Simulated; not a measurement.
Step 5 of the relaxation of Be on the Ga site + 1 H in wurtzite GaN, charge 0: positions (Å) and forces (eV/Å). Method: PBE, PAW (plane waves to 420 eV). 2×2×2 shifted k-points, no spin polarisation. The relaxation began from host sites, with small random moves. Other starts of this defect can end lower.

```
97
Lattice="9.6554 0.0000 0.0000 0.0000 11.1491 0.0000 0.0000 0.0000 10.4862" Properties=species:S:1:pos:R:3:forces:R:3 pbc="T T T"
Be     0.0773     2.0864     5.0539    0.2180   -0.9506   -0.9252
Ga     0.0071     3.7027     2.6391   -0.0355   -0.0015   -0.1754
Ga     1.5879     0.9399     2.6667    0.1142   -0.0133   -0.0123
Ga     1.6069     4.6215     5.2206    0.0323    0.0130   -0.0150
N      0.0048     1.8596     1.9473    0.0546    0.0612    0.0311
N      0.0131     3.6543     4.6022   -0.0073    0.4007    0.0113
N      1.4953     1.0099     4.6316    0.2838    0.1638   -0.0958
N      1.6052     4.6365     1.9618   -0.0030   -0.0200   -0.0363
Ga     0.0033     1.8458    10.4779    0.0118   -0.0362    0.0597
Ga    -0.0012     3.6692     7.7795   -0.1461    0.3447   -0.0010
Ga     1.6205     0.9015     7.8298    0.1439   -0.1771   -0.0303
Ga     1.6031     4.6279    10.4677    0.0607    0.0121    0.0048
N     -0.0104     1.6879     6.9705   -0.1190   -0.2185    0.2128
N      0.0022     3.6811     9.7717   -0.0054   -0.1162   -0.1445
N      1.6049     0.9246     9.8091   -0.0345    0.0490   -0.0922
N      1.6035     4.6186     7.2051    0.0294   -0.1673   -0.0794
Ga     0.0041     7.4227     5.2368    0.0075    0.0024   -0.0123
Ga     0.0034     9.2859     2.6205   -0.0093   -0.0001    0.0337
Ga     1.6092     6.4938     2.6168    0.0110    0.0263   -0.0237
Ga     1.5964    10.2566     5.2273   -0.2153    0.1853   -0.0794
N      0.0014     7.4275     1.9729    0.0112   -0.0181   -0.0342
N     -0.0015     9.2745     4.5945    0.1129   -0.0046   -0.0129
N      1.6109     6.4882     4.5924    0.0129   -0.0018    0.0061
N      1.6086    10.2275     1.9809   -0.0078    0.0288   -0.0414
Ga     0.0014     7.4246    10.4859   -0.0042    0.0101   -0.0010
Ga     0.0035     9.2757     7.8652   -0.0050   -0.0111   -0.0187
Ga     1.6067     6.4854     7.8596   -0.0305    0.0490    0.0125
Ga     1.6092    10.2210    10.4881   -0.0126   -0.0344    0.0262
N      0.0017     7.4180     7.2147    0.0126   -0.0275    0.0063
N      0.0007     9.2845     9.8419    0.0130   -0.0013   -0.0108
N      1.6081     6.4922     9.8344   -0.0017   -0.0399   -0.0155
N      1.6115    10.2013     7.2093    0.0471   -0.0926    0.0190
Ga     3.1843     1.8458     5.2353   -0.0354   -0.0098   -0.1190
Ga     3.2196     3.7093     2.6161    0.0128   -0.0351   -0.0117
Ga     4.8324     0.9264     2.6307    0.0483    0.0075    0.0166
Ga     4.8345     4.6340     5.2367   -0.0041   -0.0279   -0.0393
N      3.2154     1.8474     1.9817   -0.0160    0.0007   -0.0669
N      3.2233     3.7099     4.5894    0.0843    0.0393    0.0219
N      4.8434     0.9330     4.6076    0.0123    0.0300    0.0317
N      4.8325     4.6384     1.9736    0.0043    0.0150   -0.0100
Ga     3.2151     1.8495    10.4896    0.0148   -0.0105    0.0191
Ga     3.2251     3.7052     7.8618    0.0130   -0.0357   -0.0027
Ga     4.8280     0.9221     7.8662   -0.0041   -0.0266    0.0173
Ga     4.8305     4.6400    10.4856   -0.0126    0.0001    0.0162
N      3.2202     1.8469     7.2190   -0.0252    0.0537   -0.0412
N      3.2216     3.7076     9.8369   -0.0105    0.0073   -0.0186
N      4.8318     0.9260     9.8452   -0.0062   -0.0124   -0.0275
N      4.8320     4.6372     7.2152   -0.0275   -0.0276    0.0009
Ga     3.2156     7.4306     5.2383   -0.0165    0.0442   -0.0363
Ga     3.2178     9.2925     2.6192   -0.0168    0.0131    0.0183
Ga     4.8292     6.4989     2.6190   -0.0023    0.0032    0.0048
Ga     4.8270    10.2239     5.2433    0.0245   -0.0218   -0.0314
N      3.2181     7.4301     1.9745    0.0015   -0.0221   -0.0145
N      3.2087     9.3031     4.5962    0.0180   -0.0183    0.0151
N      4.8302     6.5002     4.5949   -0.0117    0.0152    0.0081
N      4.8293    10.2166     1.9755   -0.0018   -0.0030   -0.0141
Ga     3.2176     7.4265    10.4838    0.0001   -0.0057    0.0302
Ga     3.2187     9.2786     7.8622   -0.0207    0.0017   -0.0028
Ga     4.8297     6.4959     7.8602   -0.0048   -0.0158    0.0069
Ga     4.8280    10.2158    10.4870    0.0031   -0.0106    0.0354
N      3.2163     7.4184     7.2153    0.0017   -0.0433    0.0025
N      3.2177     9.2864     9.8410   -0.0166   -0.0042   -0.0333
N      4.8278     6.4985     9.8363    0.0119   -0.0149    0.0014
N      4.8293    10.2110     7.2214   -0.0022   -0.0116    0.0048
Ga     6.4963     1.8481     5.2530    0.1642   -0.1234   -0.2471
Ga     6.4450     3.7076     2.6182    0.0003   -0.0552    0.0163
Ga     8.0955     0.9320     2.6708   -0.1432    0.0171    0.2680
Ga     8.0628     4.6117     5.2226    0.0615    0.0748   -0.0364
N      6.4595     1.8419     1.9954    0.0146   -0.0044   -0.0898
N      6.4516     3.7073     4.5951   -0.1409   -0.0119   -0.0344
N      8.2188     0.9815     4.6847   -0.4418    0.1815   -0.4260
N      8.0573     4.6341     1.9645    0.0439    0.0012   -0.0320
Ga     6.4468     1.8482    10.4935   -0.0274    0.0055    0.1118
Ga     6.4374     3.7070     7.8636   -0.0405    0.0146    0.0417
Ga     8.0227     0.9015     7.8500   -0.2524   -0.2162    0.2996
Ga     8.0567     4.6278    10.4700   -0.0496    0.0092    0.0123
N      6.4408     1.8526     7.2270   -0.0697   -0.0205   -0.0106
N      6.4384     3.7070     9.8399    0.0259   -0.0088   -0.0212
N      8.0537     0.9232     9.8216    0.0252    0.0096   -0.1196
N      8.0483     4.6258     7.2029    0.0809   -0.1917   -0.0275
Ga     6.4445     7.4205     5.2391    0.0160    0.0546   -0.0327
Ga     6.4387     9.2894     2.6173    0.0239    0.0315    0.0349
Ga     8.0498     6.4938     2.6164    0.0045   -0.0015   -0.0003
Ga     8.0519    10.2100     5.2344    0.2057    0.3556   -0.0986
N      6.4406     7.4281     1.9744    0.0013   -0.0116   -0.0166
N      6.4426     9.2927     4.5954   -0.0687   -0.0488   -0.0006
N      8.0534     6.4853     4.5927   -0.0095   -0.0420    0.0089
N      8.0504    10.2266     1.9862    0.0198   -0.0144   -0.0703
Ga     6.4388     7.4249    10.4852    0.0069   -0.0112    0.0083
Ga     6.4358     9.2765     7.8653    0.0245   -0.0199    0.0026
Ga     8.0523     6.4865     7.8601    0.0147    0.0606    0.0082
Ga     8.0487    10.2176    10.4899    0.0013   -0.0329    0.0607
N      6.4424     7.4182     7.2160   -0.0068   -0.0356    0.0015
N      6.4385     9.2849     9.8428    0.0242    0.0004   -0.0158
N      8.0495     6.4915     9.8349    0.0049   -0.0329   -0.0061
N      8.0455    10.1936     7.2131   -0.0536    0.0186    0.1060
H     -0.2658     1.0259     6.0688   -0.0163    0.7593    1.9551
```

The cell's energy here lies 1.33 eV above the relaxed end, reached after 12 steps.
